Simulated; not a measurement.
# (Si)n/(Ge)m (111) superlattices, zinc blende type

Atoms and period relaxed at a fixed in-plane lattice; gaps on the mesh and listed points. Materials are held in the type named, stable or not.

Calculation: PBE (plane waves to 420 eV, PAW). No spin–orbit coupling; PBE gaps are too small against experiment.

```csv
n/m,in-plane lattice,period (Å),PBE gap (eV)
(1) 1/2,Ge,9.72,0.11
(2) 1/5,Ge,…,0.00
(3) 2/4,Ge,19.47,0.07
(4) 2/7,Ge,…,0.01
(5) 3/3,Ge,19.24,0.16
(6) 4/2,Ge,19.02,0.15
(7) 4/5,Ge,28.98,0.06
(8) 11/1,Ge,37.38,0.22
(9) 1/2,Si,9.90,0.25
(10) 2/4,Si,19.83,0.15
(11) 3/3,Si,19.60,0.12
(12) 4/2,Si,19.38,0.29
(13) 4/5,Si,29.53,0.04
(14) 5/1,Si,…,0.54
```

**Question.** Complete the blanks.

**Answer.** 
- (2) 1/5, period (Å): 19.70
- (4) 2/7, period (Å): 29.44
- (14) 5/1, period (Å): 19.15
